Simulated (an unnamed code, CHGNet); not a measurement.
SnF₄ (I4/mmm, No. 139): properties by level of theory

```
level (code)     lattice parameter a (Å)  c axis length (Å)
---------------  -----------------------  -----------------
CHGNet 0.3.0                         [?]                [?]
CHGNet-r²SCAN                      4.074              7.828
PBE-D4 (unnamed code)                    4.136              8.112
r²SCAN (unnamed code)                    4.077                [?]
```

**Question.** What belongs in the gaps?

**Answer.** 
- CHGNet 0.3.0, lattice parameter a (Å): 4.158
- CHGNet 0.3.0, c axis length (Å): 8.976
- r²SCAN (unnamed code), c axis length (Å): 7.867

The unnamed code's density-functional and Hartree–Fock values are scalar-relativistic unless marked +SOC, with PAW data made under PBE.

Static lattice: no zero-point or thermal effects.
